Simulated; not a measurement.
## Evanescent states of HfO2 (Fm-3m, fluorite, 3 atoms a cell, 10.6 Å³ an atom, 4 GPa at this level) along the normal of (111)

The numbers are results of r2SCAN (plane waves, PAW), not measurements.

No gap correction and no spin-orbit coupling.

Energies count from the valence-band top; κ is the least over a 12×12 mesh across the current.

| E (eV) | κ (1/Å) | where |
|---|---|---|
| 0.10 | 0.139 | off Γ |
| 0.32 | 0.235 | off Γ |
| 0.53 | 0.297 | off Γ |
| 0.73 | 0.343 | off Γ |
| 0.94 | 0.380 | off Γ |
| 1.16 | … | Γ |
| 1.36 | … | Γ |
| 1.57 | … | Γ |
| 1.78 | … | Γ |
| 2.00 | … | Γ |
| 2.21 | … | Γ |
| 2.42 | … | Γ |
| 2.62 | … | Γ |
| 2.83 | … | Γ |
| 3.04 | … | Γ |
| 3.25 | … | Γ |
| 3.46 | 0.375 | off Γ |
| 3.67 | 0.339 | off Γ |
| 3.88 | 0.291 | off Γ |
| 4.09 | 0.223 | off Γ |
| 4.30 | 0.093 | off Γ |

Question: Some entries are withheld; supply them.

Answer: 
- 1.16, κ (1/Å): 0.401
- 1.36, κ (1/Å): 0.412
- 1.57, κ (1/Å): 0.421
- 1.78, κ (1/Å): 0.427
- 2.00, κ (1/Å): 0.432
- 2.21, κ (1/Å): 0.436
- 2.42, κ (1/Å): 0.438
- 2.62, κ (1/Å): 0.438
- 2.83, κ (1/Å): 0.435
- 3.04, κ (1/Å): 0.421
- 3.25, κ (1/Å): 0.402
